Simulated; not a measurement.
**Cl on the 1x1 (0001) surface of hcp Co, ferromagnetic, one in a 2x1 cell, started at the site 'bridge Co-Co (span 2.5 Å)'**

These are PBE (plane waves to 420 eV, PAW) values and carry that method's errors.

Set-up: 9 atoms, 6.0 Å thick at the start under the adsorbate (thin: gaps and levels are the slab's own); mesh 7x14x1; 0.1 eV smearing; dipole correction on; 4 atoms held, the rest relaxed; symmetry of the start imposed; spin-polarised, no spin-orbit, no U, no dispersion correction. Along the short side of the cell each Cl is only 2.5 Å from its periodic images, so the values are those of crowded rows of Cl, not of a lone adsorbate. At the end it is bonded to 3 Co. In PBE it is, or lies within 0.03 eV of, the lowest of the starts that converged.

The adsorption energy against ½ Cl2(g) is -0.93 eV, the work function of the top face is 4.62 eV and the change of the work function is -0.35 eV. The change of the step from the bottom to the top vacuum level, against the clean slab comes out as -0.34 eV. The energy released by relaxation is 0.16 eV and the height of the binding atom over the mean of the host atoms within 0.3 Å of the top one is 1.902 Å. The magnetic moment of the cell comes out as 13.41 μB, the nearest host atoms of the binding atom are Co at 2.34 Å and two periodic images of one Co at 2.41 Å, and the largest move of a host atom comes out as 0.05 Å. The note comes out as in the relaxation the adsorbate left its starting site by 0.9 Å and the cost is about 21 core-minutes (a rough figure).

A negative adsorption energy means that the adsorbate is more stable on the surface than in its reference.
